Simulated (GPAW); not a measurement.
**A self-consistent single point of MgBr2 (P-3m1, 3 atoms in the cell) with GPAW**

Method of the run: LDA (Perdew-Wang 92), GPAW PAW datasets LDA (gpaw-data 1.0.1) (plane waves; GPAW 25.7.0).

Input:

```python
from ase import Atoms
from ase.units import GPa
from gpaw import GPAW

atoms = Atoms(['Mg', 'Br', 'Br'],
              cell=[[3.761419, 0.000000, 0.000000],
                    [-1.880709, 3.257484, 0.000000],
                    [0.000000, 0.000000, 6.242512]],
              positions=[[0.000000, 0.000000, 0.000000],
                         [-0.000002, 2.171657, 1.457502],
                         [1.880712, 1.085827, 4.785010]],
              pbc=True)

calc = GPAW(mode={'name': 'pw', 'ecut': 850},
            xc='LDA',
            kpts={'size': (10, 10, 6), 'gamma': True},
            occupations={'name': 'fixed-uniform'},
            nbands=-8,
            convergence={'bands': -6},
            symmetry={'symmorphic': False, 'tolerance': 0.0005},
            maxiter=120,
            txt='-')

atoms.calc = calc

energy = atoms.get_potential_energy()
print('Energy (eV):', round(energy, 6))
forces = atoms.get_forces()
print('Forces (eV/Ang):')
print(forces.round(5))
stress = atoms.get_stress()
print('Stress (GPa, Voigt):', (stress / GPa).round(4))
```

Output (repeated stretches shortened):

```
Input parameters:
  convergence: {bands: -6}
  kpts: {gamma: True,
         size: (10, 10, 6)}
  maxiter: 120
  mode: {ecut: 850,
         name: pw}
  nbands: -8
  occupations: {name: fixed-uniform}
  symmetry: {symmorphic: False,
             tolerance: 0.0005}

species:
  Mg:
    name: Magnesium
    Z: 12.0
    valence: 10
    core: 2
    charge: 0.0
    file: Mg.LDA.gz

    # Using partial waves for Mg as LCAO basis

  Br:
    name: Bromine
    Z: 35.0
    valence: 7
    core: 28
    charge: 0.0
    file: Br.LDA.gz

    # Using partial waves for Br as LCAO basis

Reference energy: -147052.318793  # eV

Spin-paired calculation

Convergence criteria:
 Maximum [total energy] change in last 3 cyles: 0.0005 eV / valence electron
 Maximum integral of absolute [dens]ity change: 0.0001 electrons / valence electron
 Maximum integral of absolute [eigenst]ate change: 4e-08 eV^2 / valence electron
 Maximum number of scf [iter]ations: 120

Symmetries present (total): 12
Symmetries with fractional translations: 0
600 k-points: 10 x 10 x 6 Monkhorst-Pack grid + [1/20,1/20,1/12]
72 k-points in the irreducible part of the Brillouin zone
       k-points in crystal coordinates                weights
   0:     0.00000000    0.00000000    0.00000000          1/600
   1:     0.00000000    0.00000000    0.16666667          2/600
   2:     0.00000000    0.00000000    0.33333333          2/600
   [... 7 lines left out ...]
          ...
  71:     0.50000000    0.50000000    0.50000000          3/600

Wave functions: Plane wave expansion
  Cutoff energy: 850.000 eV
  Number of coefficients (min, max): 4242, 4335
  Pulay-stress correction: 0.000000 eV/Ang^3 (de/decut=0.000000)

Occupation numbers: # Uniform distribution of occupation numbers

Eigensolver

Densities:
  Coarse grid: 27*27*42 grid
  Fine grid: 54*54*84 grid
  Total Charge: 0.000000

Density mixing:
  Method: separate
  Backend: pulay
  Linear mixing parameter: 0.05
  old densities: 5
  Damping of long wavelength oscillations: 50

Hamiltonian:
  XC and Coulomb potentials evaluated on a 54*54*84 grid
  External potential:
    NoExternalPotential

Number of atoms: 3
Number of atomic orbitals: 16
Number of bands in calculation: 20
Number of valence electrons: 24
Bands to converge: 14

Density initialized from atomic densities
  16 bands from LCAO basis set
  4 bands from random numbers

Atomic positions and initial magnetic moments

Positions:
   0 Mg     0.000000    0.000000    0.000000    ( 0.0000,  0.0000,  0.0000)
   1 Br    -0.000002    2.171657    1.457502    ( 0.0000,  0.0000,  0.0000)
   2 Br     1.880712    1.085827    4.785010    ( 0.0000,  0.0000,  0.0000)

Unit cell:
           periodic     x           y           z      points  spacing
  1. axis:    yes    3.761419    0.000000    0.000000    27     0.1206
  2. axis:    yes   -1.880709    3.257484    0.000000    27     0.1206
  3. axis:    yes    0.000000    0.000000    6.242512    42     0.1486

  Lengths:   3.761419   3.761418   6.242512
  Angles:   90.000000  90.000000 119.999997

Effective grid spacing dv^(1/3) = 0.1357

     iter     time        total  log10-change:
                         energy   eigst   dens
iter:   1 --:--:--   -10.860499   +0.35
iter:   2 --:--:--   -10.845590   -0.60  -1.34
iter:   3 --:--:--   -10.710222   -1.59  -1.37
iter:   4 --:--:--   -10.709566   -2.42  -1.70
iter:   5 --:--:--   -10.712895c  -2.54  -1.80
iter:   6 --:--:--   -10.706914c  -3.31  -2.18
iter:   7 --:--:--   -10.704406c  -3.75  -2.41
iter:   8 --:--:--   -10.704284c  -4.93  -3.00
iter:   9 --:--:--   -10.704254c  -5.36  -3.16
iter:  10 --:--:--   -10.704228c  -5.98  -3.34
iter:  11 --:--:--   -10.704227c  -7.28  -4.02c
iter:  12 --:--:--   -10.704227c  -8.20c -4.10c

Converged after 12 iterations.

Dipole moment: (0.000000, -0.000000, 0.000000) |e|*Ang

Energy contributions relative to reference atoms: (reference = -147052.318793)

Kinetic:        +15.698675
Potential:      -13.910990
External:        +0.000000
XC:             -12.394126
Entropy (-ST):   +0.000000
Local:           -0.097785
SIC:             +0.000000
--------------------------
Free energy:    -10.704227
Extrapolated:   -10.704227

Showing only first 2 kpts
 Kpt  Band  Eigenvalues  Occupancy
  0    10      1.14610    2.00000
  0    11      1.29268    2.00000
  0    12      5.62481    0.00000
  0    13      7.05806    0.00000

  1    10      1.12941    2.00000
  1    11      1.12943    2.00000
  1    12      5.93321    0.00000
  1    13      7.08394    0.00000

Fermi level: 3.45875

Gap: 4.332 eV
Transition (v -> c):
  (s=0, k=0, n=11, [0.00, 0.00, 0.00]) -> (s=0, k=0, n=12, [0.00, 0.00, 0.00])
No difference between direct/indirect transitions
Energy (eV): -10.704227

Forces in eV/Ang:
  0 Mg    0.00000    0.00000    0.00000
  1 Br   -0.00000    0.00000    0.27515
  2 Br    0.00000   -0.00000   -0.27515

Stress tensor:
    -0.004483     0.000000     0.000000
     0.000000    -0.004483    -0.000000
     0.000000    -0.000000    -0.006851
Stress (GPa, Voigt): [-0.7182 -0.7182 -1.0976 -0.      0.      0.    ]
```

The run converged in 12 iterations. GPAW prints stress with tension positive.

The starting cell comes from a database of computed structures (which also holds hypothetical and non-ambient phases and stackings), without a prior relaxation at this level. Its lattice was rescaled by a random factor within 2.5 % of one.

Cost on one core of a shared machine: roughly 80 s.
